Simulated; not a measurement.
ZrS₂ under load (space group P-3m1): band-edge transport data

Consider the following.

```
CELL_PARAMETERS angstrom
      3.59964     0.00000     0.00000
     -1.79982     3.11738     0.00000
      0.00000     0.00000     5.52816
ATOMIC_POSITIONS crystal
  Zr 0.00000 0.00000 0.00000
  S  0.66667 0.33333 0.73658
  S  0.33333 0.66667 0.26342
```

Level of theory: PBEsol+D3BJ with spin-orbit coupling, rigid bands (plane waves, PAW). Condition of this run: biaxial stress xx = yy = -1 GPa (compression positive) (the target of the relaxation). Geometry: cell and atoms relaxed with PBEsol+d3bj, then loaded as said.

* **band gap**: 0.34 eV
* **electron conductivity mass (300 K, dilute)**: 0.47 (x), 0.47 (y), 1.16 (z) mₑ
* **hole conductivity mass (300 K, dilute)**: 1.54 (x), 1.54 (y), 0.21 (z) mₑ
* **effective density of states N_c (300 K)**: 5.1e19 cm⁻³
* **effective density of states N_v (300 K)**: 1.9e19 cm⁻³
* **density-of-states mass, electrons**: 1.61 mₑ
* **density-of-states mass, holes**: 0.84 mₑ
* **Seebeck coefficient, n-type 1e19 cm⁻³, 300 K**: -356 μV/K
* **Seebeck coefficient, p-type 1e19 cm⁻³, 300 K**: 276 μV/K
* **best p-type power factor at 300 K for τ = 10 fs (best axis; densities from 1e16 to 1e21 cm⁻³ tried, whether or not they can be reached)**: 11.5 μW/(cm·K²) at 3e19 cm⁻³

Rigid bands; masses and Seebeck coefficients take one relaxation time τ for all states and one kind of carrier; polarons and phonon drag are left out. Geometry: cell and atoms relaxed with PBEsol+D3(BJ).

Computed structure with no diffraction record at hand here (it may be known, metastable or hypothetical): ZrS2 under load (space group P-3m1). PBEsol with a dispersion correction tends to overbind, so the cell can be several per cent short, in bad cases over ten, which usually narrows a gap: ZrS2 under load (space group P-3m1).
